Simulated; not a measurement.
# Unnamed-code run on ZnRh3 (I4/mmm, 4 atoms in the cell): self-consistent single point

Computed with LDA (PW92), PAW files made with PBE (plane waves; the unnamed code).

The input file:

Unnamed-code input:
```yaml
crystal:
  lattice:
    - [-1.858279, 1.858279, 3.708628]
    - [1.858279, -1.858279, 3.708628]
    - [1.858279, 1.858279, -3.708628]
  atoms:
    - { symbol: Zn, position: [0.000000, 0.000000, 0.000000] }
    - { symbol: Rh, position: [0.750000, 0.250000, 0.500000] }
    - { symbol: Rh, position: [0.250000, 0.750000, 0.500000] }
    - { symbol: Rh, position: [0.500000, 0.500000, 0.000000] }
kpoints:
  mp_grid:
    grid: [11, 11, 11]
hamiltonian:
  xc: lda
  pseudopotentials:
    paw: { folder: ./paw }
    kind: paw
scf:
  occupations:
    method: gaussian
    width: 0.0037 Ry
output:
  forces: true
  eigenvalues: true
  stress: true
```

Log, with long lists cut:

```
WARN basis.ecutwfc = 420 eV, the default
WARN dft: RAYON_NUM_THREADS=1 ignored (pool sized by the plan → 1); use --threads N
Pseudopotentials: kind: paw
Pseudopotential: Zn, paw, valence charge 12
Pseudopotential: Rh, paw, valence charge 17
Crystal: 4 atoms, lattice volume = 51.227 Å³
Basis set: ecut = 420 eV, 1017 PW (Γ)
Bands: 38, of which v1, the nominal top of the filled ones, is band 32 counted from 1 (31 counted from 0)
Symmetry: 16 space group operations
Space group: I4/mmm (ITA 139), of the structure as read, at distance tolerance 3.7e-5 Å
k-points: 126 of 1331
PAW frozen core: Zn, regenerated for the run's functional, and the local potential with it
PAW frozen core: Rh, regenerated for the run's functional, and the local potential with it
Initial density: superposition of atomic densities (chi_scale 0.1, normalization cell, long waves kept (reshape's long-wave potential 0.00 eV rms))
Initial wavefunctions: pseudopotential atomic-orbital guess
Eigensolver: davidson
Functional: x = slater, c = lda
SCF iter   1: F=—  HF=-22085.781432 eV  |F-HF|=—  |Δ(HF+E_count)|=         —  Δρ=1.39e-1  dr2=1.04e1  ethr=3.10e-3  ⟨swp⟩=6.0  Hψ=18675  notcnv=0
all-band conjugate gradients solve this SCF's bands
preconditioner: auto → Kerker (q_TF=auto, 2.824 Å⁻¹)
SCF iter   2: F=—  HF=-22083.481630 eV  |F-HF|=—  |Δ(HF+E_count)|=    2.30e0  Δρ=5.88e-2  dr2=1.95e0  ethr=3.10e-3  ⟨swp⟩=3.1  Hψ=10018  notcnv=0  defer=209
SCF iter   3: F=—  HF=-22082.997797 eV  |F-HF|=—  |Δ(HF+E_count)|=   4.84e-1  Δρ=1.48e-2  dr2=8.43e-2  ethr=3.10e-3  ⟨swp⟩=2.0  Hψ=8008  notcnv=0  defer=210
SCF iter   4: F=—  HF=-22082.980631 eV  |F-HF|=—  |Δ(HF+E_count)|=   1.72e-2  Δρ=9.34e-3  dr2=1.84e-2  ethr=1.34e-4  ⟨swp⟩=2.3  Hψ=8502  notcnv=0  defer=212
SCF iter   5: F=—  HF=-22082.979565 eV  |F-HF|=—  |Δ(HF+E_count)|=   1.07e-3  Δρ=3.16e-3  dr2=2.61e-3  ethr=2.92e-5  ⟨swp⟩=2.0  Hψ=7833  notcnv=0  defer=212
SCF iter   6: F=—  HF=-22082.978977 eV  |F-HF|=—  |Δ(HF+E_count)|=   5.88e-4  Δρ=3.91e-4  dr2=8.35e-5  ethr=4.15e-6  ⟨swp⟩=2.0  Hψ=5324  notcnv=0  defer=212
SCF iter   7: F=—  HF=-22082.978963 eV  |F-HF|=—  |Δ(HF+E_count)|=   1.42e-5  Δρ=1.70e-4  dr2=1.92e-5  ethr=1.33e-7  ⟨swp⟩=2.1  Hψ=6270  notcnv=0  defer=212
SCF iter   8: F=—  HF=-22082.978958 eV  |F-HF|=—  |Δ(HF+E_count)|=   4.85e-6  Δρ=3.83e-5  dr2=6.18e-7  ethr=3.04e-8  ⟨swp⟩=2.0  Hψ=6450  notcnv=0  defer=212
SCF iter   9: F=-22082.978958 eV  HF=-22082.978958 eV  |F-HF|=2.57e-8  |Δ(HF+E_count)|=   4.01e-8  Δρ=1.03e-5  dr2=4.61e-8  ethr=1.59e-10  ⟨swp⟩=10.8  Hψ=20517  notcnv=0
SCF 1 converged in 9 iterations: F = -22082.978958 eV  dr2 = 4.61e-8
SCF converged after 9 iterations
Free energy (F): -22082.978958 eV
Harris-Foulkes:  -22082.978958 eV  (|F-HF|=2.57e-8)
Internal energy: -22082.974944 eV  (E = F + TS)
E sigma→0 (E₀):  -22082.976951 eV
Entropy (-TS):   -0.004014 eV (-1.004 meV/atom)
Fermi energy:    21.037603 eV
--- Per-component energies (eV) ---
  E_band       = -141.668890
  E_kinetic    = 1771.642810
  E_local      = -5945.601291  (includes V_loc(G=0)·N_el)
  E_nonlocal   = 1734.205335
  E_hartree    = 2206.420635
  E_xc         = -684.309230
  E_vxc        = -816.103935  (∫ρ·V_xc dr)
  E_paw        = -12265.964215  (= ΣΔE_a)
  E_vpaw       = -1298.648417  (= ΣTr[D̂ρ^β])
  E_aug_tail   = -0.000140  (compensation charges beyond the density's cutoff)
  E_ewald      = -8902.793437
  E_core_change = 3.424589  (= ΣΔE_core)
  E_smearing   = -0.004014  (= −TS)
  E_closure    = 0.000000  (closes the sum)
  Σ components = -22082.978958   (vs F -22082.978958, Δ=0.00e0)
--- Forces (eV/Å), atoms counted from 1 ---
  atom   1  Zn    -0.00000000     0.00000000     0.00000000
   [... zero for the other atoms too ...]
  max |Σ_I F_I| component: 1.21e-17 eV/Å
--- Stress (GPa, compression-positive) ---
        5.575407       0.000000       0.000000
        0.000000       5.575407       0.000000
        0.000000       0.000000       5.596948
  P = ⅓ Tr σ = 5.5826 GPa (55.826 kbar)
  The stress holds the Pulay correction. Without it, at fixed plane waves, as pw.x and ABINIT print it: P = 5.4935 GPa
--- Band table (eV; the first three rows and the last of 126) ---
  k-point 0: bands = ["-57.4939", "-57.2966", "-57.2262", "-25.6835", "-25.4832", "-25.4832", "-25.4646", "-25.4646", "-25.2036", "-25.0390", "-25.0025", "-25.0025", "11.8738", "13.4899", "13.6083", "13.7892", "14.0106", "14.0106", "15.6107", [...]
  k-point 1: bands = ["-57.4911", "-57.2953", "-57.2302", "-25.6877", "-25.4829", "-25.4752", "-25.4659", "-25.4453", "-25.1892", "-25.0435", "-25.0434", "-24.9997", "12.0902", "13.5578", "13.6736", "13.8322", "13.9892", "14.0182", "15.7807", [...]
  k-point 2: bands = ["-57.4836", "-57.2917", "-57.2411", "-25.7020", "-25.5253", "-25.4697", "-25.4476", "-25.3427", "-25.1556", "-25.1515", "-25.0586", "-24.9934", "12.6967", "13.6878", "13.8605", "13.9217", "13.9422", "14.0321", "15.7066", [...]
  k-point 125: bands = ["-57.4617", "-57.3271", "-57.2286", "-25.6456", "-25.6455", "-25.4369", "-25.3300", "-25.2555", "-25.2365", "-25.1947", "-25.0471", "-25.0397", "13.4089", "13.6149", "13.6258", "13.6352", "13.7929", "13.8576", "14.9399", [...]
```

The run converged in 9 iterations.

The starting cell comes from a database of computed structures (which also holds hypothetical and non-ambient phases and stackings), without a prior relaxation at this level. Its lattice was rescaled by a random factor within 2.5 % of one. Spin polarisation is off. With a pressure of about 6 GPa the cell is away from its equilibrium volume at this level. The unnamed code's pressure includes its estimate of the finite-basis (Pulay) stress.
